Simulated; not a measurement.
```yaml
crystal:
  lattice:
    - [3.83252, 0.00000, 0.00000]
    - [0.00000, 3.83252, 0.00000]
    - [0.00000, 0.00000, 51.84688]
  atoms:
    - { symbol: Sr, position: [0.00000, 0.00000, 0.00020] }
    - { symbol: O, position: [0.50000, 0.50000, 0.00069] }
    - { symbol: Sr, position: [0.50000, 0.50000, 0.04867] }
    - { symbol: O, position: [0.00000, 0.00000, 0.04838] }
    - { symbol: Sr, position: [0.00000, 0.00000, 0.09764] }
    - { symbol: O, position: [0.50000, 0.50000, 0.09776] }
    - { symbol: Sr, position: [0.50000, 0.50000, 0.14660] }
    - { symbol: O, position: [0.00000, 0.00000, 0.14656] }
    - { symbol: Sr, position: [0.00000, 0.00000, 0.19555] }
    - { symbol: O, position: [0.50000, 0.50000, 0.19556] }
    - { symbol: Sr, position: [0.50000, 0.50000, 0.24450] }
    - { symbol: O, position: [0.00000, 0.00000, 0.24450] }
    - { symbol: Sr, position: [0.00000, 0.00000, 0.29345] }
    - { symbol: O, position: [0.50000, 0.50000, 0.29346] }
    - { symbol: Sr, position: [0.50000, 0.50000, 0.34241] }
    - { symbol: O, position: [0.00000, 0.00000, 0.34240] }
    - { symbol: Sr, position: [0.00000, 0.00000, 0.39136] }
    - { symbol: O, position: [0.50000, 0.50000, 0.39136] }
    - { symbol: Sr, position: [0.50000, 0.50000, 0.44031] }
    - { symbol: O, position: [0.00000, 0.00000, 0.44030] }
    - { symbol: Sr, position: [0.00000, 0.00000, 0.48926] }
    - { symbol: O, position: [0.50000, 0.50000, 0.48930] }
    - { symbol: Sr, position: [0.50000, 0.50000, 0.53822] }
    - { symbol: O, position: [0.00000, 0.00000, 0.53810] }
    - { symbol: Sr, position: [0.00000, 0.00000, 0.58719] }
    - { symbol: O, position: [0.50000, 0.50000, 0.58748] }
    - { symbol: Sr, position: [0.50000, 0.50000, 0.63566] }
    - { symbol: O, position: [0.00000, 0.00000, 0.63518] }
    - { symbol: K, position: [0.00000, 0.00000, 0.68725] }
    - { symbol: F, position: [0.50000, 0.50000, 0.68610] }
    - { symbol: K, position: [0.50000, 0.50000, 0.73945] }
    - { symbol: F, position: [0.00000, 0.00000, 0.73983] }
    - { symbol: K, position: [0.00000, 0.00000, 0.79185] }
    - { symbol: F, position: [0.50000, 0.50000, 0.79171] }
    - { symbol: K, position: [0.50000, 0.50000, 0.84401] }
    - { symbol: F, position: [0.00000, 0.00000, 0.84415] }
    - { symbol: K, position: [0.00000, 0.00000, 0.89641] }
    - { symbol: F, position: [0.50000, 0.50000, 0.89603] }
    - { symbol: K, position: [0.50000, 0.50000, 0.94861] }
    - { symbol: F, position: [0.00000, 0.00000, 0.94976] }
```

Values marked by level come from PBE (plane waves to 420 eV, PAW); r2SCAN (plane waves to 500 eV, PAW); HSE06 (plane waves to 420 eV, PAW). Geometries and values that name no level are of the first. Spin–orbit coupling is left out; PBE gaps are too small against experiment. Its k-point mesh 6×6×1, Fermi–Dirac width 0.01 eV. HSE06 ran on meshes of its own (5×5×4); its edges and gaps are taken over the mesh and over extra points off it, mostly where PBE has its edges.

### Question
This cell holds two materials in layers. Name them, and give its gap and band alignment.

### Answer
A (001) superlattice of 14 layers of SrO and 6 of KF (both in the rock salt type), in-plane lattice that of KF; the cell holds Sr14O14K6F6. Offsets are the edge of KF less that of SrO.
```
Quantity                                                                                Value
----------------------------------------------------------------------  ---------------------
strain of bulk SrO held on this lattice, in plane and along the normal  +4.33 %, then -2.28 %
PBE gap of the superlattice over the mesh and listed points off it                    2.90 eV
r2SCAN gap of the superlattice over the mesh and listed points off it                 3.34 eV
valence offset, KF less SrO (PBE)                                                    -3.24 eV
conduction offset, KF less SrO (PBE)                                                 -0.34 eV
alignment (PBE)                                                           type II (staggered)
valence offset, KF less SrO (HSE06 edges on the PBE line-up)                         -3.74 eV
conduction offset, KF less SrO (HSE06 edges on the PBE line-up)                      -0.34 eV
alignment (HSE06 edges on the PBE line-up)                                type II (staggered)
valence offset (r2SCAN)                                                              -3.46 eV
conduction offset (r2SCAN)                                                           -0.38 eV
alignment (r2SCAN)                                                        type II (staggered)
```
